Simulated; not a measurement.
By hand: formation energy of CoC (P2₁3) from the elements

This concerns the formation energy of CoC (P2₁3) from the elements. Reaction: C (graphite) + Co (hcp) → CoC (P2₁3). Negative: the products are lower in energy. The value is per atom of the solid.

CoC (P2₁3), 8 atoms in the cell; this is a structure built by hand that this text hasn't matched to a measured one; spin state with PBE: no moments. Conventional cell: a = 4.063 Å, b = 4.063 Å, c = 4.063 Å, α = 90.00°, β = 90.00°, γ = 90.00°.

Co (hcp, P6₃/mmc), 2 atoms in the cell; spin state with PBE: parallel moments, net moment 3.2 μB a cell.

Method: PAW, neutral cells at 0 K with nuclei at rest, on structures from PBE+D3(BJ). The program runs with its default PAW set. Other levels take these structures. The lattices are those relaxed with PBE+D3(BJ), so at other levels the solids can be strained. A dispersion term (D3(BJ), or D4 for r2SCAN) was computed beside these levels and is taken off wherever the name lacks it. No search over spin orders was made beyond those shown.

Total energies of the cells in eV, at zero smearing width. They compare only within one column; the weights balance every element.

```csv
cell,atoms,weight,PBE
CoC (P2₁3),8,+1,-21503.13199
C (graphite),4,−1,-1003.71719
Co (hcp),2,−2,-10252.29068
```

PBE: (-21503.13199) − (-1003.71719) − 2 × (-10252.29068) = 5.167 eV; dividing by 8 atoms gives 0.65 eV/atom.

What follows from the PBE value: A formula unit of CoC has 2 atoms, so it forms with 0.6458 × 2 = 1.292 eV, or 124.7 kJ/mol at 96.485 kJ/mol per eV.
